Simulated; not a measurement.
# ZnAu: pressure series

Consider ZnAu in the CsCl type structure (space group Pm-3m, No. 221; a = 3.129 Å).

Cell and atoms are relaxed at each pressure.

The values are results of PBEsol/PAW, no SOC, not measurements.

Notes on the quantities. enthalpy: H = E + PV relative to the base's energy.

```tsv
variant	enthalpy	density
base	–	14.23 g/cm³
pressure −2 GPa	-0.19 eV/atom	14.02 g/cm³
pressure −1 GPa	-0.10 eV/atom	___
pressure 0.3 GPa	+0.03 eV/atom	14.26 g/cm³
pressure 1.5 GPa	+0.14 eV/atom	14.37 g/cm³
pressure 3 GPa	+0.28 eV/atom	14.51 g/cm³
pressure 5 GPa	+0.47 eV/atom	14.69 g/cm³
pressure 7.5 GPa	+0.70 eV/atom	14.90 g/cm³
pressure 10 GPa	+0.93 eV/atom	15.10 g/cm³
```

Question: Complete the table.

Answer: 
- pressure −1 GPa, density: 14.12 g/cm³

Load acts through the strain it causes; cell and atoms are relaxed under it. Whether these cells are dynamically stable was not tested. No other phases were tried under pressure.
